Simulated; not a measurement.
Starting geometry of a relaxation of a model of amorphous Si₆₀O₃₀, as a machine-learned potential (CHGNet) left it. It is a model cell: composition and starting density were chosen by hand, and all elements were melted together. Formal charges leave 180 electrons over.

```
CELL_PARAMETERS angstrom
     11.77519     0.00000     0.00000
      0.00000    11.77519     0.00000
      0.00000     0.00000    11.77519
ATOMIC_POSITIONS crystal
  Si 0.29701 0.32511 0.17240
  Si 0.88908 0.24560 0.41990
  Si 0.53585 0.79019 0.16397
  Si 0.64995 0.20141 0.79202
  Si 0.64163 0.27113 0.50027
  Si 0.07367 0.75120 0.14842
  Si 0.24413 0.96295 0.25290
  Si 0.86256 0.57265 0.56333
  Si 0.24978 0.31030 0.37338
  Si 0.40676 0.28393 0.86956
  Si 0.71874 0.27196 0.31978
  Si 0.48059 0.63869 0.96562
  Si 0.18127 0.63535 0.02927
  Si 0.01342 0.70370 0.55733
  Si 0.01769 0.02843 0.80349
  Si 0.18735 0.38577 0.88059
  Si 0.31875 0.51217 0.10905
  Si 0.78612 0.32101 0.99350
  Si 0.60521 0.14064 0.22025
  Si 0.95822 0.39800 0.52782
  Si 0.13054 0.31490 0.06006
  Si 0.03813 0.44020 0.18285
  Si 0.90761 0.09877 0.56317
  Si 0.90504 0.96537 0.28801
  Si 0.50429 0.85293 0.75897
  Si 0.78206 0.01120 0.44073
  Si 0.79914 0.80995 0.72083
  Si 0.44437 0.61567 0.48612
  Si 0.52196 0.47438 0.61780
  Si 0.09113 0.43573 0.37367
  Si 0.45767 0.51864 0.31284
  Si 0.78098 0.60997 0.74323
  Si 0.15449 0.67801 0.70133
  Si 0.28816 0.37180 0.56997
  Si 0.18253 0.12005 0.36736
  Si 0.99478 0.17770 0.09245
  Si 0.31964 0.76738 0.97837
  Si 0.45900 0.22603 0.11311
  Si 0.26795 0.57652 0.57170
  Si 0.89669 0.53486 0.88935
  Si 0.99893 0.14324 0.28786
  Si 0.09524 0.03014 0.52292
  Si 0.16778 0.78805 0.31801
  Si 0.09550 0.56471 0.86017
  Si 0.06659 0.95091 0.15151
  Si 0.02341 0.86504 0.43599
  Si 0.95527 0.91706 0.65031
  Si 0.52334 0.87510 0.51024
  Si 0.72866 0.97804 0.17779
  Si 0.48645 0.10988 0.37834
  Si 0.10169 0.28335 0.73216
  Si 0.90332 0.57391 0.14972
  Si 0.71732 0.85981 0.54508
  Si 0.69881 0.43883 0.21299
  Si 0.32972 0.05015 0.98930
  Si 0.57817 0.59163 0.77668
  Si 0.23226 0.88603 0.84337
  Si 0.77493 0.99905 0.90615
  Si 0.37838 0.90382 0.11287
  Si 0.14262 0.61989 0.42735
  O  0.48672 0.97906 0.42258
  O  0.62175 0.39977 0.55364
  O  0.10901 0.94798 0.87153
  O  0.70566 0.39729 0.07933
  O  0.32317 0.99522 0.85605
  O  0.94731 0.69725 0.19282
  O  0.42273 0.16237 0.97686
  O  0.86747 0.59263 0.01538
  O  0.56841 0.70371 0.05341
  O  0.86435 0.23415 0.06692
  O  0.52313 0.19834 0.48549
  O  0.69684 0.24741 0.91679
  O  0.90471 0.04619 0.88323
  O  0.57652 0.49707 0.24301
  O  0.36657 0.57843 0.22791
  O  0.75954 0.87506 0.84368
  O  0.41557 0.38046 0.62923
  O  0.52581 0.71610 0.73105
  O  0.51374 0.23744 0.79040
  O  0.21851 0.80652 0.73205
  O  0.79351 0.53897 0.22935
  O  0.86552 0.39614 0.90768
  O  0.99967 0.34145 0.65516
  O  0.07271 0.15478 0.77935
  O  0.47662 0.75311 0.46284
  O  0.64907 0.86483 0.19670
  O  0.46492 0.90547 0.63478
  O  0.43222 0.51998 0.01772
  O  0.76178 0.98374 0.04228
  O  0.21322 0.28203 0.64366
```

Calculation: PBE, scalar-relativistic without spin-orbit coupling (plane waves to 420 eV, PAW). Sampling: the zone centre alone; Fermi-Dirac width 0.02 eV; no spin polarisation. The cell is held.

Neighbours within Si-Si 2.60 Å, Si-O 1.92 Å, O-O 1.58 Å count as bonded. Two cations that share two anions don't count as bonded, nor two that share one unless they lie closer than Si-Si 2.38 Å.

Q: What does the relaxation do?

A: The energy falls by 112 meV/atom in 74 steps, and the largest force component goes from 1.39 to 0.025 eV/Å. The calculation finished and met its thresholds. Stress components of up to 2.4 GPa stay. Mean coordination at one set of cut-offs (Si counts both Si and O neighbours): Si 3.68 to 3.80, O 2.03 to 2.00. A later run seeded with moments lost them.

Q: Which 12 atoms move most, and how (Å, apart from the cell's own change and a common shift)?

A: 
```json
[
 {"atom": "Si6", "dx": "-0.74", "dy": "1.29", "dz": "0.54"},
 {"atom": "Si5", "dx": "0.16", "dy": "-0.75", "dz": "1.38"},
 {"atom": "Si50", "dx": "1.31", "dy": "-0.72", "dz": "0.41"},
 {"atom": "Si42", "dx": "-0.81", "dy": "0.87", "dz": "-0.16"},
 {"atom": "O71", "dx": "0.59", "dy": "-0.78", "dz": "0.50"},
 {"atom": "Si45", "dx": "0.53", "dy": "0.69", "dz": "-0.63"},
 {"atom": "Si10", "dx": "0.04", "dy": "-0.31", "dz": "1.00"},
 {"atom": "O67", "dx": "-0.90", "dy": "-0.25", "dz": "0.25"},
 {"atom": "Si23", "dx": "-0.90", "dy": "0.27", "dz": "-0.11"},
 {"atom": "Si38", "dx": "0.22", "dy": "0.78", "dz": "0.45"},
 {"atom": "Si53", "dx": "0.18", "dy": "-0.88", "dz": "-0.24"},
 {"atom": "O79", "dx": "-0.08", "dy": "-0.32", "dz": "0.83"}
]
```
